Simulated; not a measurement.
## Defect calculation: Te on the Ge site in germanium

Calculation: PBE, PAW (plane waves to 420 eV). Cell and caveats: 64-site cell; 2×2×2 shifted k-points; start: the Ge site; no spin–orbit coupling; the functional closes the host's gap; energies good to tenths of an eV.

Neighbours after relaxation, in Å: of the Te atom: Ge 2.75, Ge 2.75, Ge 2.75, Ge 2.75.

Formation energies E_f are those of the neutral cell. Chemical conditions: host crystal and elements as references (Δμ(Ge) = 0.00 eV, Δμ(Te) = 0.00 eV; Te taken from its element, since no compound that bounds it was computed at this level; only phases computed here count, gases as isolated molecules at 0 K). Reference phases: Ge: germanium, Te: trigonal Te.

```json
[
 {"charge": "0", "moment (μB)": "not spin-polarised", "point group": "Td", "largest move off a lattice site (Å)": "0.25", "E_f, host crystal and elements as references (eV)": "1.02"}
]
```

Point groups are those of the whole cell at tolerances of 0.03 and 0.1 Å ("near" where only the looser one holds); none is given for unsettled states.

All states together cost very roughly 29 core-minutes.
